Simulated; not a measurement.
Starting geometry of a relaxation of a model of amorphous Ge28Se28Sb3, as a machine-learned potential (CHGNet) left it. It is a model cell: composition and starting density were chosen by hand, and all elements were melted together.

```
Ge28Sb3Se28
1.0
   11.49047     0.00000     0.00000
    0.00000    11.49047     0.00000
    0.00000     0.00000    11.49047
Ge Se Sb
28 28 3
Direct
  0.76277   0.00779   0.70762
  0.20555   0.97851   0.22642
  0.62553   0.62471   0.50735
  0.51506   0.75675   0.98467
  0.06855   0.63574   0.84511
  0.08244   0.92402   0.63502
  0.69485   0.50690   0.92241
  0.13402   0.16032   0.47391
  0.44396   0.27469   0.10000
  0.52333   0.30526   0.68521
  0.07345   0.04554   0.96135
  0.79185   0.83958   0.05992
  0.58457   0.99425   0.37826
  0.76915   0.32461   0.09171
  0.86749   0.55194   0.05394
  0.31965   0.41843   0.81285
  0.30679   0.76501   0.94957
  0.14942   0.30048   0.22247
  0.28471   0.65983   0.52448
  0.58736   0.59681   0.24433
  0.90517   0.29777   0.73296
  0.71029   0.38945   0.74559
  0.73295   0.72059   0.88933
  0.40744   0.07901   0.79659
  0.75751   0.72726   0.23878
  0.10486   0.74037   0.19987
  0.83442   0.38209   0.42383
  0.69912   0.03567   0.06660
  0.53228   0.91982   0.13974
  0.73889   0.83511   0.42762
  0.26158   0.29705   0.98880
  0.52033   0.10375   0.60873
  0.06846   0.35794   0.42651
  0.85780   0.12532   0.86860
  0.51358   0.49465   0.05506
  0.00356   0.83587   0.01818
  0.30229   0.14990   0.33249
  0.17843   0.12651   0.67740
  0.59350   0.42701   0.37539
  0.40033   0.83757   0.46995
  0.97108   0.36846   0.04707
  0.81768   0.20297   0.54829
  0.58054   0.85299   0.80195
  0.46263   0.57580   0.66534
  0.07767   0.83811   0.43928
  0.28565   0.98715   0.00688
  0.90637   0.84535   0.72136
  0.22827   0.77035   0.75216
  0.19366   0.60545   0.03789
  0.11443   0.45051   0.74241
  0.93117   0.60375   0.27028
  0.56055   0.18061   0.94024
  0.02915   0.10257   0.17402
  0.80361   0.53298   0.60171
  0.28971   0.54109   0.33579
  0.71538   0.13693   0.25826
  0.39900   0.73378   0.26478
  0.38178   0.39955   0.53002
  0.95290   0.03025   0.41076
```

Computed with PBE-D3(BJ), scalar-relativistic without spin-orbit coupling, PAW (unnamed code default set, large-core Se) (plane waves to 420 eV). Sampling: one k-point at (1/4, 1/4, 1/4); Fermi-Dirac width 0.05 eV; collinear spin, started from a total moment of 1 μB (the moments died out). One k-point is coarse where levels lie close to the Fermi energy, as here: forces can move by some tenths of an eV/Å on a denser mesh. The cell may change its volume and shape.

Cut-offs for bonds: Ge-Ge 2.85 Å, Ge-Se 2.92 Å, Ge-Sb 3.11 Å, Se-Se 2.76 Å, Se-Sb 3.11 Å, Sb-Sb 3.34 Å.

**Question.** What does the relaxation do?

**Answer.** The energy falls by 120 meV/atom in 43 steps, and the largest force component goes from 1.20 to 0.029 eV/Å. The calculation finished and met its thresholds. The volume changes by -5.1 %, to 1440.5 Å³ (the energy change holds a step of up to some meV/atom where a fresh plane-wave basis is taken at the new cell). Stress components of up to 0.0 GPa stay. Mean coordination at one set of cut-offs (metal atoms count anions alone where O, N, F or Cl are present): Ge 3.29 to 3.57, Se 2.71 to 3.07, Sb 4.00 to 4.67.

**Question.** Which 6 atoms move most, and how (Å, apart from the cell's own change and a common shift)?

**Answer.** 
```
atom     dx     dy     dz
----  -----  -----  -----
Ge20   1.30  -1.22  -0.65
Ge21   1.38   0.77   0.01
Sb59  -1.28  -0.32  -0.84
Ge14   1.08  -0.61  -0.36
Ge6   -0.72   0.71   0.66
Se48  -0.39   1.11   0.21
```
